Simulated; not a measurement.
```xyz
24
Lattice="3.8857 0.0000 0.0000 0.0000 3.8857 0.0000 0.0000 0.0000 34.3271" Properties=species:S:1:pos:R:3 pbc="T T T"
Cd     0.0000     0.0000     0.0417
S      1.9429     1.9429     0.0198
Cd     1.9429     1.9429     2.7714
S      0.0000     0.0000     2.7747
Cd     0.0000     0.0000     5.5254
S      1.9429     1.9429     5.5205
Cd     1.9429     1.9429     8.2670
S      0.0000     0.0000     8.2718
Cd     0.0000     0.0000    11.0209
S      1.9429     1.9429    11.0176
Cd     1.9429     1.9429    13.7506
S      0.0000     0.0000    13.7725
Cd     0.0000     0.0000    16.5621
Se     1.9429     1.9429    16.6501
Cd     1.9429     1.9429    19.6287
Se     0.0000     0.0000    19.5964
Cd     0.0000     0.0000    22.5432
Se     1.9429     1.9429    22.5852
Cd     1.9429     1.9429    25.5763
Se     0.0000     0.0000    25.5343
Cd     0.0000     0.0000    28.4908
Se     1.9429     1.9429    28.5231
Cd     1.9429     1.9429    31.5574
Se     0.0000     0.0000    31.4694
```

Level of theory: PBE (plane waves to 420 eV, PAW). Scalar-relativistic, without spin–orbit coupling; PBE gaps are too small against experiment. Its k-point mesh 8×8×1, Fermi–Dirac width 0.01 eV.

Task: This cell holds two materials in layers. Name them, and give its gap.

Result: A (001) superlattice of 6 layers of CdS and 6 of CdSe (both in the rock salt type), in-plane lattice that of CdS; the cell holds Cd12S6Se6 (CdS and CdSe held in this type, which need not be the stable form).
| Item | Result |
|---|---|
| strain of bulk CdSe held on this lattice, in plane and along the normal | -4.22 %, then +3.72 % |
| PBE gap of the superlattice over the mesh and listed points off it | closed, bands overlapping by 0.5 eV |
